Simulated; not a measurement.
A structure of Ca 3C slid on a slip plane off equilibrium:

```
CELL_PARAMETERS angstrom
      3.91030     0.00000     0.00000
     -1.95515     3.38642     0.00000
      0.00000     0.45152    28.73472
ATOMIC_POSITIONS crystal
  Ca 0.00000 0.00000 0.00000
  Ca 0.32593 0.65185 0.11111
  Ca 0.65185 0.30370 0.22222
  Ca 0.97778 0.95556 0.33333
  Ca 0.30370 0.60741 0.44444
  Ca 0.62963 0.25926 0.55556
  Ca 0.95556 0.91111 0.66667
  Ca 0.28148 0.56296 0.77778
  Ca 0.60741 0.21482 0.88889
```

The numbers are results of PBE (plane waves to 420 eV, PAW), not measurements. Spin–orbit coupling is left out. Its k-point mesh 27×27×5, Fermi–Dirac width 0.1 eV.

What forces act on the atoms (eV/Å, in the order given)?


```tsv
atom	Fx	Fy	Fz
Ca1	0.000	-0.055	0.026
Ca2	0.000	0.002	0.000
Ca3	0.000	0.000	0.000
Ca4	0.000	0.000	0.000
Ca5	0.000	0.000	0.000
Ca6	0.000	0.000	0.000
Ca7	0.000	0.000	0.000
Ca8	0.000	-0.002	0.000
Ca9	0.000	0.055	-0.026
```
